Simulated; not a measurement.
The parent structure is BaTiO3 (space group R3m, No. 160; a = 5.7275 Å, c = 7.0711 Å (hexagonal axes)).

The values are results of PBE (PAW, scalar-relativistic without spin-orbit coupling), earlier PAW set, not measurements.

For the base:

```
Property                        Value
----------------------------  -------
Gap between the host's bands  2.63 eV
```

The change: 0.201 holes added to each cell, a density of 3.0×10^21 cm⁻³, with a uniform compensating background at fixed cell and a 300 K Fermi–Dirac width.

Question: What happens to the Fermi level from band edge and gap between the host's bands?

Answer: The Fermi level relative to the doped band's edge (positive inside the band; to 0.05 eV) is +0.10 eV; the gap between the host's bands stays 2.63 eV.

Carriers are added with a uniform compensating background; total energy and stress of such cells depend on the potential's zero and are not compared; many-body gap narrowing is missing at this level. No phonon test of stability was made. All final runs are without spin polarisation. This is not the structure that BaTiO3 has at room temperature and ambient pressure.
